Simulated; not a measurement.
Start from TlCl in the CsCl type structure (space group Pm-3m, No. 221; a = 3.7692 Å). Axes: x, y, z lie along the cube axes.

The values are results of plane-wave PAW DFT at the PBEsol level (unnamed code 420 eV), without spin-orbit coupling, not measurements.

It is then changed as follows: every lattice vector is shortened by 1.50 %; the atoms relax in the strained cell.

Task: Predict the stress tensor and what it implies for the stiffness.

Result: Stress of the strained cell less that of the base (GPa, compression positive):
```
   1.53    0.00    0.00
   0.00    1.53    0.00
   0.00    0.00    1.53
```

Then B = −ΔP/(ΔV/V₀) with ΔV/V₀ = -0.0443 gives secant stiffness values (nonlinear terms included at this strain): B ≈ 34 GPa.

As a check, the harmonic strain energy −½ V₀ Δσ:ε is 5.7 meV/atom; the computed energy rise is 5.4 meV/atom.

No phonon test of stability was made.
